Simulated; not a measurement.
The reference is SrCl$_{2}$ in the fluorite structure (space group Fm-3m, No. 225; a = 7.041 Å). Axes: x, y, z lie along the cube axes.

The values are results of PBE (PAW, scalar-relativistic without spin-orbit coupling), not measurements.

It is then changed as follows: the cell is stretched by 1.50 % along z with no lateral relaxation; the atoms relax in the strained cell.

Problem. Predict the stress tensor and what it implies for the stiffness.

Solution. Stress of the strained cell less that of the base (GPa, compression positive):
```
  -0.24    0.00    0.00
   0.00   -0.24    0.00
   0.00    0.00   -0.96
```

Then −Δσ_ii/ε with ε = 0.0150 gives secant stiffness values (nonlinear terms included at this strain): C33 ≈ 64 GPa.

No phonon test of stability was made.
